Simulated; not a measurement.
Effect of O on a Li site (antisite), symmetric start on LiNbO3

Consider a 20-atom supercell of LiNbO$_{3}$ (space group R3c, No. 161; a = 5.190 Å, c = 14.016 Å (hexagonal axes)) at its relaxed geometry.

Now apply this change: a neutral O on a Li site (antisite), symmetric start, atoms relaxed at fixed cell.

Method: PBE, spin-orbit coupling left out. Γ-centred 5×3×5 mesh, Fermi–Dirac width 0.01 eV.

```json
[
 {"quantity": "pressure", "base": "0.0 GPa", "changed": "2.7 GPa", "shift": "+2.7 GPa"},
 {"quantity": "gap of the supercell", "base": "3.55 eV", "changed": "0.94 eV", "shift": "-2.603 eV"},
 {"quantity": "total moment of the cell", "base": "–", "changed": "3.0 μB", "shift": "–"},
 {"quantity": "energy gained by relaxation", "base": "–", "changed": "0.38 eV", "shift": "–"},
 {"quantity": "largest displacement of a host atom from its site in the perfect cell", "base": "–", "changed": "0.17 Å", "shift": "–"}
]
```

Cost of the whole job for the changed cell (relaxation, final SCF and bands): roughly 13 core-minutes.

The magnetic state is the one reached from the starting moments; the real material's order can differ, and small cells can't hold many antiferromagnetic ones. The cell is small, so the values are those of an ordered compound at a high defect concentration; dilute-limit values will differ. The O atom started exactly on the Li site and relaxed with no symmetry to hold it (P1), ending over 2.1 Å from its nearest O neighbours; this can be a local minimum, and a start displaced towards a neighbouring O may end lower. Where the two band edges lie in opposite spin channels, the gap is a spin-flip gap. The defect cell is spin-polarised and ends with 3.0 μB.
